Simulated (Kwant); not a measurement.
Computed with Kwant: Hückel tight-binding model, one pz orbital an atom, one spin, coherent transport at 0 K. Conductance is in e²/h.

Device: π system c1ccc2cc3cc4ccccc4cc3cc2c1 between two chain leads. The π system is taken as planar. Atoms are numbered from 0 in the order of the SMILES. Site energies (eV, carbon 0): [0.0, 0.0, 0.0, 0.0, 0.0, 0.0, 0.0, 0.0, 0.0, 0.0, 0.0, 0.0, 0.0, 0.0, 0.0, 0.0, 0.0, 0.0]. Bonds (i, j, β in eV): (0,1,-2.4) (1,2,-2.4) (2,3,-2.4) (3,4,-2.4) (4,5,-2.4) (5,6,-2.4) (6,7,-2.4) (7,8,-2.4) (8,9,-2.4) (9,10,-2.4) (10,11,-2.4) (11,12,-2.4) (12,13,-2.4) (13,14,-2.4) (14,15,-2.4) (15,16,-2.4) (16,17,-2.4) (17,0,-2.4) (16,3,-2.4) (14,5,-2.4) (12,7,-2.4). Leads: chains of hopping −3.6 eV, joined by −0.48 eV to atoms 0 and 1.

Site energies and bond integrals are typed Hückel values.

Sweep values stay those of the base run.

One input was changed, with this effect: transmission at E = 0 0.00011 → 0.0010.

Q: Which change was it?
(A) contacts moved from atoms [0, 1] to [0, 6]
(B) contacts moved from atoms [0, 1] to [0, 15]
(C) contacts moved from atoms [0, 1] to [4, 13]
(D) contacts moved from atoms [0, 1] to [2, 11]
(E) contacts moved from atoms [0, 1] to [2, 17]
(F) contacts moved from atoms [0, 1] to [2, 13]

A: B, contacts moved from atoms [0, 1] to [0, 15]
